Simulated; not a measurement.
Cubic perovskite TlCdF3 was calculated with r²SCAN+rVV10 (plane waves, PAW).

Run with plane-wave cutoff 560 eV, 8×8×8 k mesh, Fermi–Dirac smearing 0.01 eV, scalar-relativistic PAW data made under PBE.

Properties against volume:

```json
[
 {"V (Å³/atom)": "15.833", "P (GPa)": "5.31", "direct gap at Γ (eV)": "8.281", "smallest gap on the k mesh (eV)": "4.056"},
 {"V (Å³/atom)": "16.170", "P (GPa)": "3.32", "direct gap at Γ (eV)": "8.030", "smallest gap on the k mesh (eV)": "4.110"},
 {"V (Å³/atom)": "16.507", "P (GPa)": "1.56", "direct gap at Γ (eV)": "7.790", "smallest gap on the k mesh (eV)": "4.157"},
 {"V (Å³/atom)": "16.844", "P (GPa)": "0.00", "direct gap at Γ (eV)": "7.561", "smallest gap on the k mesh (eV)": "4.199"},
 {"V (Å³/atom)": "17.181", "P (GPa)": "-1.40", "direct gap at Γ (eV)": "7.341", "smallest gap on the k mesh (eV)": "4.236"},
 {"V (Å³/atom)": "17.518", "P (GPa)": "-2.63", "direct gap at Γ (eV)": "7.130", "smallest gap on the k mesh (eV)": "4.268"},
 {"V (Å³/atom)": "17.854", "P (GPa)": "-3.73", "direct gap at Γ (eV)": "6.928", "smallest gap on the k mesh (eV)": "4.294"}
]
```

The fundamental gap (4.20 eV at the equilibrium volume, with added k points) lies elsewhere than Γ–Γ.

Spin–orbit coupling is not included; with these elements it can move the gap by several tenths of an eV or more.

The program is an electronic-structure code.
